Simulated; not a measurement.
The parent structure is Au in the fcc (Cu type) structure (space group Fm-3m, No. 225; a = 4.158 Å; relaxed with 0.1 eV smearing). Axes: x, y, z lie along the cube axes.

Level of theory: PBE (PAW; 420 eV plane waves; scalar-relativistic without spin-orbit coupling).

For the base:

```
Quantity                        Result
-----------------------------  -------
Shortest interatomic distance  2.940 Å
```

Now apply this change: tensile biaxial strain of 1.00 % in the plane normal to [001], as in epitaxy on a mismatched substrate; the out-of-plane cell vector and the atoms relax.

### Question
What does the calculation give for the ratio −ε⊥/ε∥ after the change?

### Answer
The ratio −ε⊥/ε∥ amounts to 1.77.

### Question
How does this affect the energy relative to the base?

### Answer
The energy grows by 0.5 meV/atom.

### Question
How does this affect the in-plane stress?

### Answer
The mean in-plane stress (compression positive) amounts to -0.4 GPa.

### Question
Estimate the effect on the shortest interatomic distance.

### Answer
The shortest interatomic distance shrinks by 0.011 Å, from 2.940 Å to 2.929 Å.

Whether these cells are dynamically stable was not tested.
